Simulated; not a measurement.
End structure of OH on the 1x1 (110) surface of zinc-blende GaAs (cut with top plane As + Ga), one in a 2x1 cell, started at the site 'top Ga':

```yaml
crystal:
  lattice:
    - [8.12558, 0.00000, 0.00000]
    - [0.00000, 5.74565, 0.00000]
    - [0.00000, 0.00000, 27.50000]
  atoms:
    - { symbol: As, position: [0.00000, 0.76212, 0.34384] }
    - { symbol: As, position: [0.50000, 0.76212, 0.34384] }
    - { symbol: Ga, position: [0.25000, 0.55290, 0.36878] }
    - { symbol: Ga, position: [0.75000, 0.55290, 0.36878] }
    - { symbol: As, position: [0.25000, 0.22684, 0.42632] }
    - { symbol: As, position: [0.75000, 0.22684, 0.42632] }
    - { symbol: Ga, position: [0.00000, 0.97491, 0.42348] }
    - { symbol: Ga, position: [0.50000, 0.97491, 0.42348] }
    - { symbol: As, position: [0.00088, 0.73334, 0.49935] }
    - { symbol: As, position: [0.50047, 0.73433, 0.49987] }
    - { symbol: Ga, position: [0.25166, 0.47995, 0.50047] }
    - { symbol: Ga, position: [0.75026, 0.47938, 0.50035] }
    - { symbol: As, position: [0.25189, 0.23459, 0.57403] }
    - { symbol: As, position: [0.74810, 0.22100, 0.57323] }
    - { symbol: Ga, position: [0.00523, 0.97905, 0.57518] }
    - { symbol: Ga, position: [0.49605, 0.96659, 0.57727] }
    - { symbol: As, position: [0.00989, 0.72069, 0.64653] }
    - { symbol: As, position: [0.50438, 0.77021, 0.65799] }
    - { symbol: Ga, position: [0.27876, 0.48366, 0.64842] }
    - { symbol: Ga, position: [0.74121, 0.54816, 0.63101] }
    - { symbol: O, position: [0.25654, 0.26639, 0.69706] }
    - { symbol: H, position: [0.31242, 0.31383, 0.72663] }
```

Slab: 22 atoms, 8.6 Å thick at the start under the adsorbate (thin: gaps and levels are the slab's own); k 2x3x1, smearing 0.01 eV, dipole-corrected; single point; no symmetry held, on the structure that PBE left; spin-polarised, ending with about 1.0 μB a cell; orders that need a larger cell were not tried, no spin-orbit, no U, no dispersion correction. The program's check for a lower electronic state was not made.

A negative adsorption energy means that the adsorbate is more stable on the surface than in its reference.

Task: What is the computed adsorption energy against H2O(g) − ½ H2(g) at the same level (unnamed code with HSE06, at the PBE geometry and the start's symmetry)?

Result: 0.60 eV

Task: Estimate the change of the step from the bottom to the top vacuum level, against the clean slab that HSE06, at the PBE geometry and the start's symmetry returns for this input.

Result: -0.055 eV
